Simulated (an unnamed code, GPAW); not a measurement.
A GPAW input for a self-consistent single point of Hg3Pt (I4/mmm, 4 atoms in the cell) (DFT PBEsol, plane waves, GPAW PAW datasets PBEsol (made by gpaw-setup)):

```python
from ase import Atoms
from ase.units import GPa
from gpaw import GPAW

atoms = Atoms(['Hg', 'Hg', 'Hg', 'Pt'],
              cell=[[-2.102185, 2.102185, 4.632530],
                    [2.102185, -2.102185, 4.632530],
                    [2.102185, 2.102185, -4.632530]],
              positions=[[0.000000, 2.102185, 2.316265],
                         [2.102185, 0.000000, 2.316265],
                         [0.000000, 0.000000, 4.632530],
                         [0.000000, 0.000000, 0.000000]],
              pbc=True)

calc = GPAW(mode={'name': 'pw', 'ecut': 550},
            xc='PBEsol',
            kpts={'size': (8, 8, 8), 'gamma': True},
            occupations={'name': 'fermi-dirac', 'width': 0.1},
            nbands=-10,
            convergence={'forces': 0.001},
            symmetry={'symmorphic': False, 'tolerance': 0.0005},
            maxiter=150)

atoms.calc = calc

energy = atoms.get_potential_energy()
print('Energy (eV):', round(energy, 6))
forces = atoms.get_forces()
print('Forces (eV/Ang):')
print(forces.round(5))
stress = atoms.get_stress()
print('Stress (GPa, Voigt):', (stress / GPa).round(4))
```

Give the unnamed-code input for the same structure, mesh, smearing and functional.

This is the input that was run; spellings and numerical settings could be chosen otherwise.

Unnamed-code input:
```yaml
# Hg3Pt
crystal:
  lattice:
    - [-2.10218500, 2.10218500, 4.63253000]
    - [2.10218500, -2.10218500, 4.63253000]
    - [2.10218500, 2.10218500, -4.63253000]
  atoms:
    - { symbol: Hg, position: [0.75000000, 0.25000000, 0.50000000] }
    - { symbol: Hg, position: [0.25000000, 0.75000000, 0.50000000] }
    - { symbol: Hg, position: [0.50000000, 0.50000000, 0.00000000] }
    - { symbol: Pt, position: [0.00000000, 0.00000000, 0.00000000] }
basis:
  ecutwfc: 420.0
kpoints:
  mp_grid:
    grid: [8, 8, 8]
hamiltonian:
  xc: pbesol
  pseudopotentials:
    paw: { folder: ./paw }
    kind: paw
scf:
  occupations:
    method: fermi_dirac
    width: 0.1
output:
  forces: true
  eigenvalues: true
  stress: true
```

Basis, cutoffs, solver keys and any potentials are the target program's own. This input uses DFT, PBEsol, plane waves, PAW files made with PBE. Both were run: pressure -6.65 GPa in GPAW and -7.15 in the unnamed code. The unnamed code's pressure is the one without its finite-basis correction.

On the unnamed code: the starting cell comes from a database of computed structures (which also holds hypothetical and non-ambient phases and stackings), without a prior relaxation at this level. Spin polarisation is off. With a pressure of about -7 GPa the cell is away from its equilibrium volume at this level.

On GPAW: the starting cell comes from a database of computed structures (which also holds hypothetical and non-ambient phases and stackings), without a prior relaxation at this level. Spin polarisation is off. With a pressure of about -7 GPa the cell is away from its equilibrium volume at this level.
